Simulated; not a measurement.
Start from BeS in the zinc blende structure (space group F-43m, No. 216; a = 4.876 Å). Axes: x, y, z lie along the cube axes.

Structures relaxed with the program, PBE, PAW, cutoff 420 eV, no SOC.

Base:

Simulated powder pattern, Cu Kα, λ = 1.54184 Å (kinematic, ideal powder, no thermal factors, no anomalous dispersion; the 8 strongest lines at most, above 2 %, up to 2θ = 90°):

| 2θ (°) | I/Imax (%) | hkl |
|---|---|---|
| 31.79 | 100 | (111) |
| 36.87 | 30 | (200) |
| 53.13 | 40 | (220) |
| 63.25 | 34 | (311) |
| 66.42 | 6.1 | (222) |
| 78.46 | 6.3 | (400) |
| 87.13 | 15 | (331) |
| 89.99 | 8.7 | (420) |

After one change:

Simulated powder pattern, Cu Kα, λ = 1.54184 Å (kinematic, ideal powder, no thermal factors, no anomalous dispersion; the 8 strongest lines at most, above 2 %, up to 2θ = 90°):

| 2θ (°) | I/Imax (%) |
|---|---|
| 31.54 | 100 |
| 32.04 | 96 |
| 36.87 | 60 |
| 52.48 | 14 |
| 53.13 | 52 |
| 53.79 | 13 |
| 62.82 | 23 |
| 63.70 | 22 |

Task: Name the change that was made.
A) tensor shear ε_xy = +1.14 %
B) tensor shear ε_xy = +0.29 %
C) tensor shear ε_xy = +1.71 %
D) tensor shear ε_xy = +2.00 %

Result: A, tensor shear ε_xy = +1.14 %. Its volume per atom is 14.49 Å³ against 14.49 Å³, and its space group is Imm2 (No. 44).

The cells carry an imposed strain or load. Stability against distortions was not tested.
